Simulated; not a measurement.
# Response to strain in K2S

Base system: K2S in the anti-fluorite structure (space group Fm-3m, No. 225; a = 7.3360 Å).

Strains are applied to the cell and any free atomic positions relax.

Level of theory: plane-wave PAW DFT at the PBEsol level (unnamed code 420 eV), scalar-relativistic without spin-orbit coupling.

```json
[
 {"change": "base", "band gap": "2.35 eV", "width of the top valence band": "0.23 eV", "pressure": "0.01 GPa"},
 {"change": "isotropic strain −3.00 %", "band gap": "2.57 eV", "width of the top valence band": "0.34 eV", "pressure": "2.25 GPa"},
 {"change": "isotropic strain −2.50 %", "band gap": "2.53 eV", "width of the top valence band": "0.32 eV", "pressure": "1.81 GPa"},
 {"change": "isotropic strain −2.00 %", "band gap": "2.49 eV", "width of the top valence band": "0.30 eV", "pressure": "1.40 GPa"},
 {"change": "isotropic strain −1.00 %", "band gap": "2.42 eV", "width of the top valence band": "0.26 eV", "pressure": "0.65 GPa"},
 {"change": "isotropic strain −0.50 %", "band gap": "2.38 eV", "width of the top valence band": "0.24 eV", "pressure": "0.32 GPa"},
 {"change": "isotropic strain +0.50 %", "band gap": "2.31 eV", "width of the top valence band": "0.21 eV", "pressure": "-0.28 GPa"},
 {"change": "isotropic strain +1.00 %", "band gap": "2.28 eV", "width of the top valence band": "0.20 eV", "pressure": "-0.55 GPa"},
 {"change": "isotropic strain +2.00 %", "band gap": "(withheld)", "width of the top valence band": "(withheld)", "pressure": "(withheld)"},
 {"change": "isotropic strain +3.00 %", "band gap": "2.14 eV", "width of the top valence band": "0.15 eV", "pressure": "-1.45 GPa"}
]
```

Question: Some entries are withheld; estimate them.

Answer: 
- isotropic strain +2.00 %, band gap: 2.21 eV
- isotropic strain +2.00 %, width of the top valence band: 0.17 eV
- isotropic strain +2.00 %, pressure: -1.04 GPa

No phonon test of stability was made.
